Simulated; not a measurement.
## Several settings converged on LaSi₂Ru (Pm, 8 atoms in the cell)

```
CELL_PARAMETERS angstrom
      4.56144     0.00000     0.00000
      0.00000     4.14363     0.00000
     -1.86053     0.00000     8.22064
ATOMIC_POSITIONS crystal
  La 0.09549 0.75000 0.20777
  La 0.90699 0.25000 0.79831
  Si 0.82922 0.75000 0.50577
  Si 0.17078 0.25000 0.49423
  Si 0.53867 0.25000 0.09215
  Si 0.46133 0.75000 0.90785
  Ru 0.62037 0.25000 0.38944
  Ru 0.37963 0.75000 0.61056
```

Base method: PBEsol, default PAW files made with PBE (plane waves).

Base settings: basis.ecutwfc = 420 eV; kpoints.mp_grid.grid = 6 6 2; hamiltonian.xc = pbesol; hamiltonian.pseudopotentials = {kind: paw} (the program's default PAW files); scf.occupations.method = fermi_dirac; scf.occupations.width = 0.1 eV.

The count of work is k-points × plane waves × bands × iterations; it is no time. Core times come from one kind of shared machine, to one figure; runs under 30 s give none.

**The k-point mesh at a smearing width of 0.02 eV**

In this ladder: scf.occupations.width = 0.02 eV.

Only quantities that move along the ladder and can be compared are tabulated.

```tsv
kpoints.mp_grid.grid	free energy less the last step's (meV/atom)	pressure (GPa)	largest difference of a force vector from the last step's (eV/Å)	count of work / last	core time / last (rough)
3 3 2	-2.67	-4.58	0.313	0.015	–
3 4 2	-8.73	-4.70	0.089	0.022	–
4 4 2	3.19	-4.51	0.081	0.033	–
6 6 3	-1.81	-4.64	0.037	0.073	–
8 9 5	0.12	-4.64	0.026	0.19	0.2
12 13 7	0.03	-4.65	0.012	0.55	0.6
15 16 8	0.00	-4.65	0.000	1.0	1
```

Coarsest kpoints.mp_grid.grid that holds the pressure within 0.1 GPa of the last step, with all finer ones: 6 6 3, at 0.073 of the last step's count of work; the step before is off by 0.13 GPa.

Coarsest kpoints.mp_grid.grid that holds the forces within 0.02 eV/Å: not settled: the last two steps still differ by 0.012 eV/Å, over half the tolerance, so the ladder does not show it.

Coarsest kpoints.mp_grid.grid that holds the free energy within 1 meV/atom of the last step, with all finer ones: 8 9 5, at 0.19 of the last step's count of work and about 0.2 of the last step's time; the step before is off by 1.8 meV/atom.

**The width of Fermi-Dirac smearing**

In this ladder: kpoints.mp_grid.grid = 10 10 4.

Narrow widths need finer meshes than wide ones, so the last steps can hold mesh noise.

Only quantities that move along the ladder and can be compared are tabulated; pressure and forces are left out, as mesh noise rules them at narrow widths.

| scf.occupations.width | free energy less the last step's (meV/atom) | energy extrapolated to zero width less the last step's (meV/atom) | core time / last (rough) |
|---|---|---|---|
| 1 eV | -1032.49 | 87.44 | 3 |
| 0.5 eV | -212.51 | 31.24 | 1 |
| 0.3 eV | -62.26 | 7.04 | 1 |
| 0.1 eV | 0.00 | 0.00 | 1 |

Widest scf.occupations.width that holds the free energy within 5 meV/atom: not settled: the last two steps still differ by 62 meV/atom, over half the tolerance, so the ladder does not show it.

Widest scf.occupations.width that holds the energy extrapolated to zero width within 2 meV/atom: not settled: the last two steps still differ by 7.0 meV/atom, over half the tolerance, so the ladder does not show it.

The extrapolation to zero width removes most of the smearing's effect on the energy.

On the base run: the starting cell comes from a database of computed structures (which also holds hypothetical and non-ambient phases and stackings), without a prior relaxation at this level. Its lattice was rescaled by up to half a per cent. One atom was moved a little off its site on purpose. Spin polarisation is off. In the base run, with a pressure of about -5 GPa the cell is away from its equilibrium volume at this level. The program's pressure includes its estimate of the finite-basis (Pulay) stress. Without a gap this mesh is coarse (it stands for a supercell whose shortest vector is 17 Å).

Left out of this page: 2 runs of the series outside the window shown, repeating another row's setting, or not comparable.

Keys are those of the program.
